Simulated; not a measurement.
Start from SiS2 (space group Ibam, No. 72; a = 6.387 Å, b = 11.126 Å, c = 5.592 Å; made of chains). Axes: x, y, z lie along a, b, c of the conventional cell.

Perturbation: uniaxial stress, 2 GPa compression along z; all other stress components relax to zero.

Levels (PAW, earlier PAW set): PBE (420 eV, scalar-relativistic without spin-orbit coupling); r2SCAN (500 eV, scalar-relativistic without spin-orbit coupling).

The geometry is relaxed with PBE.

| Item | Value |
|---|---|
| PBE band gap | 3.06 eV |
| PBE gap character | indirect, Σ₀–Γ (near Σ₀) → G₀–X (20 % along) |
| PBE width of the top valence band | 0.72 eV |

With r2SCAN at the same geometry, the band gap increases by 0.411 eV to 3.48 eV; the gap character remains indirect, Σ₀–Γ (near Σ₀) → G₀–X (20 % along); the width of the top valence band goes up by 0.027 eV to 0.74 eV.

Single points use the geometry relaxed with PBE. Load acts through the strain it causes; cell and atoms are relaxed under it. Beyond what the load breaks, stability against distortions was not tested. No dispersion term is included, though the crystal is made of layers, chains or molecules, so its spacings can come out too wide.
